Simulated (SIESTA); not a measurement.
SIESTA run on SiC (F-43m, 2 atoms in the cell): self-consistent single point

Level of theory: GGA PBE, numerical atomic orbitals DZP, PseudoDojo PBE standard norm-conserving potentials (rewritten from UPF to PSML) (SIESTA 5.4.2).

Input as run:

```
# files in the folder: Si.psml C.psml (PseudoDojo PBE standard)
SystemName  SiC
SystemLabel siesta

NumberOfAtoms                2
NumberOfSpecies              2
%block ChemicalSpeciesLabel
  1 14 Si
  2 6 C
%endblock ChemicalSpeciesLabel
LatticeConstant              1.0 Ang
%block LatticeVectors
     0.000000000    2.180000000    2.180000000
     2.180000000    0.000000000    2.180000000
     2.180000000    2.180000000    0.000000000
%endblock LatticeVectors
AtomicCoordinatesFormat      Ang
%block AtomicCoordinatesAndAtomicSpecies
     0.000000000    0.000000000    0.000000000  1
     1.090000000    1.090000000    1.090000000  2
%endblock AtomicCoordinatesAndAtomicSpecies

XC.functional                GGA
XC.authors                   PBE
PAO.BasisSize                DZP
PAO.EnergyShift              0.01 Ry
MeshCutoff                   300 Ry
%block kgrid.MonkhorstPack
   10   0   0  0.0
    0  10   0  0.0
    0   0  10  0.0
%endblock kgrid.MonkhorstPack
OccupationFunction           FD
ElectronicTemperature        232.09 K

MaxSCFIterations             150
SCF.Mixer.Method             Pulay
SCF.Mixer.Weight             0.2
SCF.Mixer.History            6
SCF.DM.Tolerance             1.0E-04
Diag.ParallelOverK           true
WriteForces                  true
```

The program printed (abridged):

```
reinit: Reading from file input.fdf

reinit: System Name: SiC
reinit: System Label: siesta

coor:   Atomic-coordinates input format  =     Cartesian coordinates
coor:                                          (in Angstroms)

siesta: Atomic coordinates (Bohr) and species
siesta:      0.00000   0.00000   0.00000  1        1
siesta:      2.05980   2.05980   2.05980  2        2

siesta: System type = bulk

initatomlists: Number of atoms, orbitals, and projectors:      2    26    26

siesta: ******************** Simulation parameters ****************************
redata: Spin configuration                          = none
redata: Time-Reversal Symmetry                      = T
redata: Number of Atomic Species                    =        2
redata: Mesh Cutoff                                 =   300.0000 Ry
redata: Net charge of the system                    =     0.0000 |e|
redata: Min. number of SCF Iter                     =        0
redata: Max. number of SCF Iter                     =      150
redata: SCF convergence failure will abort job
redata: SCF mix quantity                            = Hamiltonian
redata: Mix DM or H after convergence               =   F
redata: Recompute H after scf cycle                 =   F
redata: Mix DM in first SCF step                    =   T
redata: No kicks to SCF
redata: DM Mixing Weight for Kicks                  =     0.5000
redata: Require Harris convergence for SCF          =   F
redata: Harris energy tolerance for SCF             =     0.000100 eV
redata: Require DM convergence for SCF              =   T
redata: DM tolerance for SCF                        =     0.000100
redata: Require EDM convergence for SCF             =   F
redata: EDM tolerance for SCF                       =     0.001000 eV
redata: Require H convergence for SCF               =   T
redata: Hamiltonian tolerance for SCF               =     0.001000 eV
redata: Require (free) Energy convergence for SCF   =   F
redata: (free) Energy tolerance for SCF             =     0.000100 eV
redata: Using DFT-D3 dispersion                     =   F
redata: Using Saved Data (generic)                  =   F
redata: Method of Calculation                       = Diagonalization
redata: Electronic Temperature                      =   232.0900 K
redata: Number of TDED substeps                     =        3
redata: Dynamics option                             = Single-point calculation
redata: Save all siesta data in one NC              =   F
redata: ***********************************************************************

%block SCF.Mixers
  Pulay
%endblock SCF.Mixers

%block SCF.Mixer.Pulay
  # Mixing method
  method pulay
  variant stable

  # Mixing options
  weight 0.2000
  weight.linear 0.2000
  history 6
%endblock SCF.Mixer.Pulay

DM_history_depth set to one: no extrapolation allowed by default for geometry relaxation
Size of DM history Fstack: 1
Total number of electrons:     8.000000
Total ionic charge:     8.000000

* ProcessorY, Blocksize:    1  27

* Orbital distribution balance (max,min):    26    26

k-point displ. along   1 input, could be:     0.00    0.50
k-point displ. along   2 input, could be:     0.00    0.50
k-point displ. along   3 input, could be:     0.00    0.50
 Kpoints in:          600 . Kpoints trimmed:          560

siesta: k-grid: Number of k-points = 560
siesta: k-points from Monkhorst-Pack grid
siesta: k-cutoff (effective) =    15.415 Ang
siesta: k-point supercell and displacements
siesta: k-grid:    10     0     0      0.000
siesta: k-grid:     0    10     0      0.000
siesta: k-grid:     0     0    10      0.000

diag: Algorithm                                     = D&C
diag: Parallel over k                               =   F
diag: Use parallel 2D distribution                  =   F
diag: Parallel block-size                           = 27
diag: Parallel distribution                         =     1 x     1
diag: Used triangular part                          = Lower
diag: Absolute tolerance                            =  0.100E-15
diag: Orthogonalization factor                      =  0.100E-05
diag: Memory factor                                 =  1.0000

superc: Internal auxiliary supercell:     5 x     5 x     5  =     125
superc: Number of atoms, orbitals, and projectors:    250   3250   3250

                        Single-point calculation

superc: Internal auxiliary supercell:     5 x     5 x     5  =     125
superc: Number of atoms, orbitals, and projectors:    250   3250   3250

outcell: Unit cell vectors (Ang):
        0.000000    2.180000    2.180000
        2.180000    0.000000    2.180000
        2.180000    2.180000    0.000000

outcell: Cell vector modules (Ang)   :    3.082986    3.082986    3.082986
outcell: Cell angles (23,13,12) (deg):     60.0000     60.0000     60.0000
outcell: Cell volume (Ang**3)        :     20.7205
new_DM -- step:     1
Initializing Density Matrix...

Attempting to read DM from file... Failed...
DM filled with atomic data:

InitMesh: MESH = 30 x 30 x 30 = 27000
InitMesh: Mesh cutoff (required, used) =   300.000   392.548 Ry

stepf: Fermi-Dirac step function

        iscf     Eharris(eV)        E_KS(eV)     FreeEng(eV)     dDmax    Ef(eV) dHmax(eV)
   scf:    1     -270.295902     -277.576356     -277.576356  1.796628 -6.164071  5.471279
   scf:    2     -279.573217     -278.671603     -278.671603  0.087299 -5.755096  2.949083
   scf:    3     -279.274538     -279.098405     -279.098405  0.101076 -5.305757  0.106019
   scf:    4     -279.099191     -279.098837     -279.098837  0.006463 -5.260502  0.062007
   scf:    5     -279.099380     -279.099193     -279.099193  0.002879 -5.257447  0.006263
   scf:    6     -279.099199     -279.099196     -279.099196  0.000494 -5.259625  0.000248
   scf:    7     -279.099196     -279.099196     -279.099196  0.000045 -5.259747  0.000308

SCF Convergence by DM+H criterion
max |DM_out - DM_in|         :     0.0000454795
max |H_out - H_in|      (eV) :     0.0003081010
SCF cycle converged after 7 iterations

Using DM_out to compute the final energy and forces

siesta: E_KS(eV) =             -279.0992

siesta: E_KS - E_eggbox =      -279.0992

siesta: Atomic forces (eV/Ang):
     1   -0.000055   -0.000055   -0.000055
     2    0.000055    0.000055    0.000055
   Tot   -0.000000   -0.000000   -0.000000
   Max    0.000055
   Res    0.000055    sqrt( Sum f_i^2 / 3N )
   Max    0.000055    constrained

Stress tensor Voigt[x,y,z,yz,xz,xy] (kbar):      -45.23      -45.23      -45.23       -0.00       -0.00       -0.00
(Free)E + p*V (eV/cell)     -278.5143
Target enthalpy (eV/cell)     -279.0992

siesta: Program's energy decomposition (eV):
siesta: Ebs     =       -94.694120
siesta: Eions   =       476.091371
siesta: Ena     =       134.300247
siesta: Ekin    =       158.797353
siesta: Enl     =         9.010740
siesta: Eso     =         0.000000
siesta: Edftu   =         0.000000
siesta: DEna    =        -3.260123
siesta: DUscf   =         0.942105
siesta: DUext   =         0.000000
siesta: Ex      =       -92.225904
siesta: Ec      =       -10.572243
siesta: Exc     =      -102.798147
siesta: Eharris =      -279.099196
siesta: Etot    =      -279.099196
siesta: FreeEng =      -279.099196

siesta: Stress tensor (static) (eV/Ang**3):
siesta:    -0.028229   -0.000001   -0.000001
siesta:    -0.000001   -0.028229   -0.000001
siesta:    -0.000001   -0.000001   -0.028229

siesta: Cell volume =         20.720464 Ang**3

siesta: Pressure (static):
siesta:                Solid            Molecule  Units
siesta:           0.00030745          0.00030742  Ry/Bohr**3
siesta:           0.02822870          0.02822583  eV/Ang**3
siesta:          45.22736876         45.22276616  kBar
```

The run converged in 7 iterations.

The starting cell has typed, rounded lattice constants, without a prior relaxation at this level. Values carry the incompleteness of an atom-centred basis. With a pressure of about 5 GPa the cell is away from its equilibrium volume at this level.
